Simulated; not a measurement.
Zn(O,S) alloys, wurtzite start, 64-atom cells

Cells and atoms relaxed. Order is of the mixed sites (0 random, negative unlike neighbours favoured); cells of high symmetry are ordered arrangements. Sheared cells and those that changed their type are left out. Enthalpies are against end members in the wurtzite type. The wurtzite type need not be the stable form of ZnS, so that mixing against the stable forms can cost more.

Method: PBE (plane waves to 420 eV, PAW). Spin–orbit coupling is left out; PBE gaps are too small against experiment.

| site fractions | space group | order in the first shell | volume (Å³/atom) | mixing enthalpy (meV a site of the first mixed sublattice) | PBE gap (eV) |
|---|---|---|---|---|---|
| O 0.250, S 0.750 | P1 | 0.00 | 17.95 | 122 | 1.08 |
| O 0.500, S 0.500 | P1 | -0.06 | … | 169 | … |
| O 0.625, S 0.375 | P1 | -0.11 | 14.89 | 150 | 0.43 |

Problem. Fill in the missing entries.

Solution. 
- O 0.500, S 0.500, volume (Å³/atom): 15.86
- O 0.500, S 0.500, PBE gap (eV): 0.69
